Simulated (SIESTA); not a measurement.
```yaml
crystal:
  lattice:
    - [1.55272, -2.68940, 0.00000]
    - [1.55272, 2.68940, 0.00000]
    - [0.00000, 0.00000, 3.53760]
  atoms:
    - { symbol: Mg, position: [0.00000, 0.00000, 0.01413] }
    - { symbol: B, position: [0.33333, 0.66667, 0.50000] }
    - { symbol: B, position: [0.66667, 0.33333, 0.50000] }
```

Level of theory: GGA PBEsol, numerical atomic orbitals DZP, PseudoDojo PBEsol standard norm-conserving potentials (rewritten from UPF to PSML) (SIESTA).

The set-up and first iterations of a SIESTA log for MgB2 (P6mm, 3 atoms in the cell):

```
reinit: Reading from file input.fdf

reinit: System Name: MgB2
reinit: System Label: MgB2

coor:   Atomic-coordinates input format  =     Cartesian coordinates
coor:                                          (in Angstroms)

siesta: Atomic coordinates (Bohr) and species
siesta:      0.00000   0.00000   0.09449  1        1
siesta:      2.93422   1.69408   3.34255  2        2
siesta:      2.93422  -1.69408   3.34255  2        3

siesta: System type = bulk

initatomlists: Number of atoms, orbitals, and projectors:      3    35    24

siesta: ******************** Simulation parameters ****************************
redata: Spin configuration                          = none
redata: Time-Reversal Symmetry                      = T
redata: Number of Atomic Species                    =        2
redata: Mesh Cutoff                                 =   400.0000 Ry
redata: Net charge of the system                    =     0.0000 |e|
   [... lines left out ...]
diag: Use parallel 2D distribution                  =   F
diag: Parallel block-size                           = 36
diag: Parallel distribution                         =     1 x     1
diag: Used triangular part                          = Lower
diag: Absolute tolerance                            =  0.100E-15
diag: Orthogonalization factor                      =  0.100E-05
diag: Memory factor                                 =  1.0000

superc: Internal auxiliary supercell:     7 x     7 x     5  =     245
superc: Number of atoms, orbitals, and projectors:    735   8575   5880

                        Single-point calculation

superc: Internal auxiliary supercell:     7 x     7 x     5  =     245
superc: Number of atoms, orbitals, and projectors:    735   8575   5880

outcell: Unit cell vectors (Ang):
        1.552725   -2.689399    0.000000
        1.552725    2.689399    0.000000
        0.000000    0.000000    3.537600

outcell: Cell vector modules (Ang)   :    3.105450    3.105450    3.537600
outcell: Cell angles (23,13,12) (deg):     90.0000     90.0000    120.0000
outcell: Cell volume (Ang**3)        :     29.5453
new_DM -- step:     1
Initializing Density Matrix...

Attempting to read DM from file... Failed...
DM filled with atomic data:

InitMesh: MESH = 36 x 36 x 48 = 62208
InitMesh: Mesh cutoff (required, used) =   400.000   495.218 Ry

stepf: Fermi-Dirac step function
        iscf     Eharris(eV)        E_KS(eV)     FreeEng(eV)     dDmax    Ef(eV) dHmax(eV)
   scf:    1    -1754.888902    -1771.473631    -1771.499362  1.298291 -7.029026  6.992482
   scf:    2    -1772.925159    -1772.233894    -1772.264255  0.253201 -6.751546  4.795455
   scf:    3    -1773.151230    -1772.863764    -1772.885442  0.726925 -6.034976  0.364829
   scf:    4    -1772.877303    -1772.871554    -1772.890937  0.069793 -6.089832  0.525301
   scf:    5    -1772.875477    -1772.873701    -1772.892096  0.028002 -6.098997  0.038303
```

The only convergence test switched on is that of the free energy, with a tolerance of 1.0E-12 eV. At most 150 iterations are allowed.

Question: Will this run converge, and how will it end?

Answer: The run ended unconverged after 150 iterations. The energies and the density matrix had settled to all printed digits, but the free-energy tolerance is too tight to be met reliably above the rounding noise of a total energy this large. The fault lies in the threshold, not in the mixing or the material. The program stopped without giving a final result for the task that was set. The log goes on:

```
   [... 141 lines left out ...]
   scf:  147    -1772.873579    -1772.873579    -1772.892250  0.000000 -6.092992  0.000000
   scf:  148    -1772.873579    -1772.873579    -1772.892250  0.000000 -6.092992  0.000000
   scf:  149    -1772.873579    -1772.873579    -1772.892250  0.000000 -6.092992  0.000000
   scf:  150    -1772.873579    -1772.873579    -1772.892250  0.000000 -6.092992  0.000000
SCF_NOT_CONV: SCF did not converge in maximum number of steps (required).
SCF_NOT_CONV: SCF did not converge in maximum number of steps (required).
Geom step, scf iteration, dDmax, dHmax:    0   150      0.000000     0.000000
Geom step, scf iteration, dDmax, dHmax:    0   150      0.000000     0.000000

ABNORMAL_TERMINATION
ABNORMAL_TERMINATION
Stopping Program from Node:    0
Stopping Program from Node:    0
```

The starting cell has typed, rounded lattice constants, without a prior relaxation at this level. Its lattice was rescaled by up to half a per cent. One atom was moved a little off its site on purpose. Values carry the incompleteness of an atom-centred basis.

The run was DFT, GGA PBEsol, numerical atomic orbitals DZP, PseudoDojo PBEsol standard norm-conserving potentials (rewritten from UPF to PSML). Main settings of its input:

- XC.functional = GGA
- XC.authors = PBEsol
- potentials = PseudoDojo PBEsol standard
- PAO.BasisSize = DZP
- PAO.EnergyShift = 0.005 Ry
- MeshCutoff = 400 Ry
- kgrid.MonkhorstPack = 6 6 4
- OccupationFunction = FD
- ElectronicTemperature = 1160.45 K
- MaxSCFIterations = 150
- SCF.Mixer.Method = Broyden
- SCF.Mixer.Weight = 0.2
